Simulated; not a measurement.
# A short convergence ladder for SnTe (hypothetical zinc-blende form, F-43m, 2 atoms in the cell; real SnTe has the rock-salt structure at room conditions)

```yaml
crystal:
  lattice:
    - [0.00000, 3.59309, 3.59309]
    - [3.59309, 0.00000, 3.59309]
    - [3.59309, 3.59309, 0.00000]
  atoms:
    - { symbol: Sn, position: [0.00000, 0.00000, 0.00000] }
    - { symbol: Te, position: [0.75000, 0.75000, 0.75000] }
```

Base method: PBEsol, default PAW files made with PBE (plane waves).

Base settings: basis.ecutwfc = 420 eV; kpoints.mp_grid.grid = 6 6 6; hamiltonian.xc = pbesol; hamiltonian.pseudopotentials = {kind: paw} (the program's default PAW files); scf.occupations.method = gaussian; scf.occupations.width = 0.1 eV.

**The width of Gaussian smearing**

The mesh stays at the base's, so the ladder's end is converged at best in this setting alone.

Only quantities that move along the ladder and can be compared are tabulated.

```csv
scf.occupations.width,free energy less the last step's (meV/atom),pressure (GPa)
1 eV,-92.56,-1.45
0.5 eV,-13.95,-1.23
0.2 eV,-1.34,-1.09
0.02 eV,0.00,-1.02
```

Widest scf.occupations.width that holds the pressure within 0.1 GPa: 0.2 eV, which lies 0.07 GPa from the last step, where the smearing entropy has vanished; at 0.5 eV the pressure is -1.23 GPa against -1.02 GPa.

Widest scf.occupations.width that holds the free energy within 5 meV/atom of the last step, with all finer ones: 0.2 eV; the step before is off by 14 meV/atom.

On the base run: the starting cell comes from a database of computed structures (which also holds hypothetical and non-ambient phases and stackings), without a prior relaxation at this level. Its lattice was rescaled by up to half a per cent. The program's pressure includes its estimate of the finite-basis (Pulay) stress. A gap is left out here, as mesh or smearing make it unsure.

Keys are those of the program.
